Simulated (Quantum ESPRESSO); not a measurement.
## Quick settings and what they miss: GaN (P6_3mc, 8 atoms in the cell)

Self-consistent single point.

```
GaN
1.0
    3.21154     0.00000     0.00000
   -1.60577     2.78127     0.00000
    0.00000     0.00000    10.35684
Ga N
4 4
Direct
  0.00000   0.00000   0.28587
  0.00000   0.00000   0.78587
  0.33333   0.66667   0.53735
  0.66667   0.33333   0.03735
  0.33333   0.66667   0.84374
  0.66667   0.33333   0.34374
  0.00000   0.00000   0.59304
  0.00000   0.00000   0.09304
```

Computed with LDA (PZ), GBRV 1.5 ultrasoft (LDA) pseudopotentials (plane waves; Quantum ESPRESSO 7.5).

Base settings: ecutwfc = 50 Ry; ecutrho = 250 Ry; occupations = fixed; potentials = {Ga: ga_lda_v1.4.uspp.F.UPF, N: n_lda_v1.2.uspp.F.UPF}; K_POINTS = automatic 6 6 2 0 0 0; nbnd = 52; conv_thr = 1e-10 Ry.

Tight run (finer mesh or higher cutoff; not a proven limit): ecutwfc: 50 Ry → 70 Ry; ecutrho: 250 Ry → 350 Ry; conv_thr: 1e-10 Ry → 7.3e-11 Ry; K_POINTS: automatic 6 6 2 0 0 0 → automatic 9 9 3 0 0 0. It gave top of the valence band (on the code's own zero) 10.81 eV; gap on the k-point mesh 0.84 eV; pressure -10.77 GPa; largest force (vector length) 0.223 eV/Å.

Quick runs, as changes from the base:
- A: the base itself
- B: ecutwfc: 50 Ry → 30 Ry; ecutrho: 250 Ry → 150 Ry; occupations: fixed → smearing; nbnd: 52 → default; K_POINTS: automatic 6 6 2 0 0 0 → automatic 3 3 3 1 1 1; smearing: default → gauss; degauss: default → 0.0099958 Ry
- C: ecutwfc: 50 Ry → 30 Ry; ecutrho: 250 Ry → 150 Ry; conv_thr: 1e-10 Ry → 7.3e-05 Ry; K_POINTS: automatic 6 6 2 0 0 0 → automatic 6 6 6 1 1 1

Gaps are read on each run's own mesh, which may miss the band edges.

The count of work is k-points × plane waves × bands × iterations; it is no time. Core times come from one kind of shared machine and are given to one figure; runs under 30 s give none.

The starting cell comes from a database of computed structures (which also holds hypothetical and non-ambient phases and stackings), without a prior relaxation at this level. In the base run, with a pressure of about -11 GPa the cell is away from its equilibrium volume at this level.

```
run  energy less tight (meV/atom)  pressure less tight (GPa)  largest miss in a force vector (eV/Å)  gap on the mesh less tight (eV)  count of work / tight  core time / tight (rough)
---  ----------------------------  -------------------------  -------------------------------------  -------------------------------  ---------------------  -------------------------
A                            12.6                       0.00                                  0.004                           -0.003                   0.35                        0.4
B                            83.2                     -10.18                                  0.038                            1.340                  0.097                        0.1
C                           108.6                      -8.77                                  0.026                            0.776                   0.26                        0.3
```

Among the runs at the tight run's level, the energy misses run from 12.6 to 108.6 meV/atom.

Left out of this page: 2 runs of the series outside the window shown, repeating another row's setting, or not comparable; 1 run of the series failed or unconverged.
